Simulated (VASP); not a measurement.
**SiC: band gap against strain**

SiC (wurtzite, P6_3mc, 10.356 Å³/atom and stress up to 0.26 GPa in the relaxed cell, c along z) under an equal strain ε along x and y, with z held. PBEsol in VASP (plane waves, PAW), 600 eV, 12×12×6 Γ-centred mesh, Gaussian smearing 0.05 eV; ions are relaxed, or left where forces stay under 0.02 eV/Å, within the symmetry of each cell. Gaps are the smallest on the run's k-mesh, which can miss an edge that lies off it, without spin-orbit coupling; in all rows the valence edge lies at Γ and the conduction edge at about 1.4 Å⁻¹ from Γ.

Here s stands for strain and Eg for gap.

| strain (%) | gap (eV) |
|---|---|
| -3.00 | ? |
| -1.50 | 1.93 |
| -1.00 | 1.99 |
| -0.50 | 2.05 |
| 0.00 | 2.11 |

### Question
Using a straight line, estimate the missing Eg at s = -3.00 from the other rows, showing the fit.

### Answer
Means: s -0.75000, Eg 2.020. About the means, the sum of products is 0.15000 and the sum of squares of s is 1.2500; the slope is their ratio. Least squares gives Eg = 2.110 + 0.1200·s. Residuals (row less fit): 0.000, 0.000, 0.000, 0.000; standard error 0.000 (degrees of freedom: 2). Over these rows the gap moves by about 12 eV per unit strain; the zero residuals reflect gaps rounded to 0.01 eV, not an exact slope. At the withheld row, Eg = 2.110 + 0.1200 × (-3.0) = 1.750 eV. The calculation gives 1.72 eV, 0.030 eV below the prediction (7.7 % of the range of Eg in the table). The row lies outside the fitted rows, so this is an extrapolation. The scatter of the fitted rows lies at the last printed digit.

SiC is here the rare 2H polytype. Rows are the converged runs of the series near zero and its far end; series whose fitted rows scatter by over a few per cent of the range, as at a crossing or softening among them, aren't shown in this form, nor equations of state whose B0' disagrees with the runs' pressures. Most that stay on the fit to the last digits aren't either.
